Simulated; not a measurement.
A computed series for Li: alloy series

Start from Li in the bcc (W type) structure (space group Im-3m, No. 229; a = 3.434 Å).

The other end (x = 1) is Na in the bcc (W type) structure (space group Im-3m, No. 229): 36.24 Å³/atom, gap zero.

Na replaces a fraction x of Li; each row is one arrangement (x, atoms in the cell, starting space group or random), fully relaxed.

Method: Kohn–Sham DFT with the PBEsol functional, run with PAW and 420 eV plane waves, without spin-orbit coupling.

```json
[
 {"Na fraction x": "0", "volume per atom (Å³/atom)": "20.252"},
 {"Na fraction x": "0.25 (P2/m, 4 atoms)", "volume per atom (Å³/atom)": "24.169"},
 {"Na fraction x": "0.25 (Cmmm, 4 atoms)", "volume per atom (Å³/atom)": "24.102"},
 {"Na fraction x": "0.333 (I4/mmm, 3 atoms)", "volume per atom (Å³/atom)": "25.354"},
 {"Na fraction x": "0.5 (P2_1/m, 4 atoms)", "volume per atom (Å³/atom)": "?"},
 {"Na fraction x": "0.75 (Immm, 4 atoms)", "volume per atom (Å³/atom)": "32.204"},
 {"Na fraction x": "0.75 (R-3m, 4 atoms)", "volume per atom (Å³/atom)": "32.167"},
 {"Na fraction x": "1", "volume per atom (Å³/atom)": "36.240"}
]
```

Task: Fit V(x) = (1 − x) V(0) + x V(1) − b x(1 − x) with the ends held (b = 0 is Vegard's rule) to the rows shown and predict the withheld row.

Result: Least squares on the printed values gives b = 0.60 Å³/atom, against 28.246 Å³/atom from the straight line alone (largest residual 0.089 Å³/atom); this predicts 28.097 Å³/atom, and the run gives 28.154 Å³/atom, 0.057 higher.

These are small ordered cells, not random alloys; other orderings at the same x differ. Whether these cells are dynamically stable was not tested. Under x(Na) = 0.25, 4 atoms, P2/m, x(Na) = 0.25, 4 atoms, Cmmm and x(Na) = 0.333, 3 atoms, I4/mmm the cell changed shape so far that it is another structure.
